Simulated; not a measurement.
Step 5 of the relaxation of C on the Si site + 1 H in silicon, charge 0: positions (Å) and forces (eV/Å). These are PBE, PAW (plane waves to 420 eV) values and carry that method's errors. 2×2×2 shifted k-points, spin-polarised from a moment of 1 μB. The relaxation began from host sites, with small random moves. Other starts of this defect can end lower.

```
65
Lattice="10.9400 0.0000 0.0000 0.0000 10.9400 0.0000 0.0000 0.0000 10.9400" Properties=species:S:1:pos:R:3:forces:R:3 pbc="T T T"
C     -0.4152    -0.4173    -0.4145    0.0324    0.0502    0.0249
Si     0.0194     2.7238     2.7233   -0.0079    0.0349   -0.0139
Si     1.3369     1.3365     1.3316    0.3480    0.3428    0.3811
Si     1.3833     4.1027     4.1039   -0.0465    0.0565    0.0502
Si     2.7258     0.0174     2.7207   -0.0157   -0.0063    0.0331
Si     2.7243     2.7240     0.0163    0.0245    0.0189   -0.0319
Si     4.1035     1.3833     4.1019    0.0386   -0.0365    0.0558
Si     4.1028     4.1017     1.3821    0.0598    0.0690   -0.0370
Si     0.0031     0.0040     5.4691   -0.0006   -0.0134    0.0063
Si     0.0201     2.6821     8.2698   -0.0413   -0.0411    0.0167
Si     1.3721     1.3725     6.8392   -0.0180    0.0221    0.0026
Si     1.3824     4.1031     9.5808   -0.0089   -0.0014    0.0314
Si     2.6790     0.0216     8.2653    0.0181   -0.0237    0.0626
Si     2.7420     2.7428     5.4798    0.0061   -0.0141   -0.0145
Si     4.1058     1.3842     9.5801   -0.0322   -0.0332    0.0104
Si     4.1116     4.1128     6.8462    0.0028    0.0079    0.0268
Si     0.0045     5.4703     0.0013    0.0001    0.0013    0.0061
Si     0.0187     8.2700     2.6832    0.0149   -0.0044   -0.0462
Si     1.3743     6.8370     1.3729   -0.0127    0.0500    0.0095
Si     1.3822     9.5822     4.1030   -0.0032    0.0352   -0.0088
Si     2.7433     5.4778     2.7443    0.0087   -0.0007   -0.0118
Si     2.6859     8.2680     0.0210   -0.0847    0.0334   -0.0539
Si     4.1140     6.8489     4.1106   -0.0073    0.0213    0.0034
Si     4.1031     9.5826     1.3805    0.0225    0.0243   -0.0156
Si     0.0044     5.4786     5.4770    0.0256   -0.0016    0.0017
Si     0.0078     8.2292     8.2293    0.1538   -0.1155   -0.1700
Si     1.3766     6.8562     6.8555   -0.0713   -0.0537   -0.0485
Si     1.1967     9.6969     9.6918    0.0424   -0.0519    0.0181
Si     2.7395     5.4775     8.2135   -0.0012    0.0260   -0.0163
Si     2.7395     8.2132     5.4770   -0.0031   -0.0122    0.0085
Si     4.0791     6.8721     9.5814    0.0137    0.0028    0.0374
Si     4.0760     9.5821     6.8710    0.0186    0.0466    0.0109
Si     5.4700     0.0029     0.0011    0.0040    0.0051    0.0064
Si     5.4793     2.7431     2.7426    0.0043   -0.0089   -0.0132
Si     6.8395     1.3716     1.3719    0.0334    0.0178   -0.0051
Si     6.8480     4.1132     4.1103    0.0373   -0.0057    0.0070
Si     8.2751     0.0222     2.6803   -0.0255   -0.0315   -0.0136
Si     8.2719     2.6820     0.0177   -0.0180   -0.0274    0.0125
Si     9.5860     1.3838     4.1012    0.0031   -0.0149    0.0207
Si     9.5828     4.1045     1.3801    0.0329   -0.0098   -0.0013
Si     5.4774     0.0059     5.4767    0.0012    0.0045   -0.0054
Si     5.4786     2.7415     8.2104    0.0195    0.0013    0.0065
Si     6.8541     1.3772     6.8541   -0.0288   -0.0792   -0.0424
Si     6.8746     4.0783     9.5806    0.0017    0.0036    0.0359
Si     8.2265     0.0082     8.2308   -0.1054    0.1654   -0.1676
Si     8.2142     2.7385     5.4767   -0.0101    0.0085    0.0058
Si     9.6932     1.1972     9.6982    0.0112   -0.0230   -0.0615
Si     9.5814     4.0786     6.8716    0.0433    0.0013    0.0139
Si     5.4797     5.4775     0.0044   -0.0106   -0.0063    0.0229
Si     5.4783     8.2144     2.7361    0.0231    0.0005    0.0136
Si     6.8564     6.8573     1.3744   -0.0432   -0.0466   -0.0809
Si     6.8739     9.5826     4.0762    0.0080    0.0492   -0.0024
Si     8.2136     5.4795     2.7367   -0.0067    0.0089    0.0042
Si     8.2304     8.2329     0.0066   -0.1205   -0.1619    0.1627
Si     9.5814     6.8733     4.0768    0.0372   -0.0027    0.0111
Si     9.6981     9.6961     1.2006   -0.0349   -0.0309   -0.0341
Si     5.4747     5.4743     5.4731   -0.0058   -0.0007   -0.0051
Si     5.4662     8.2097     8.2075    0.0068   -0.0080   -0.0052
Si     6.8399     6.8402     6.8389    0.0020    0.0092    0.0234
Si     6.8386     9.5746     9.5724    0.0227    0.0023    0.0216
Si     8.2094     5.4685     8.2084   -0.0044   -0.0011   -0.0129
Si     8.2070     8.2071     5.4655    0.0004    0.0099   -0.0026
Si     9.5763     6.8385     9.5717   -0.0102    0.0534    0.0437
Si     9.5711     9.5733     6.8355    0.0263    0.0243    0.0702
H     -1.0474    -1.0578    -1.0490   -0.3706   -0.3403   -0.3578
```

The cell's energy here lies 0.14 eV above the relaxed end, reached after 9 steps.
